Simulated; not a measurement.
The reference is AlAs in the zinc blende structure (space group F-43m, No. 216).

```xyz
2
Lattice="0.0000 2.8641 2.8641 2.8641 0.0000 2.8641 2.8641 2.8641 0.0000" Properties=species:S:1:pos:R:3 pbc="T T T"
As     4.2961     4.2961     4.2961
Al     0.0000     0.0000     0.0000
```

Cartesian axes are those of the cell as printed.

All numbers come from Kohn–Sham DFT with the PBE functional, run with PAW and 420 eV plane waves, without spin-orbit coupling, earlier PAW set.

For the base:

| Property | Result |
|---|---|
| Valence-band top at Γ | 0.00, 0.00, 0.00 eV |
| Band gap | 1.50 eV |
| Smallest direct gap | 1.78 eV |

It is then changed as follows: biaxial strain −4.02 %, plane normal [001], relaxed out of plane (Cartesian); in-plane vectors clamped, the third vector and the atoms free.

Question: Estimate the effect on the valence-band top at Γ, out-of-plane strain, band gap, smallest direct gap and energy relative to the base.

Answer: The valence-band top at Γ (three highest levels, from the VBM) changes from 0.00, 0.00, 0.00 eV to 0.00, 0.00, -0.43 eV; the out-of-plane strain amounts to +3.66 %; the band gap drops by 0.34 eV, from 1.50 eV to 1.16 eV; the smallest direct gap grows by 0.16 eV, from 1.78 eV to 1.94 eV; the energy rises by 27 meV/atom.

No phonon test of stability was made.
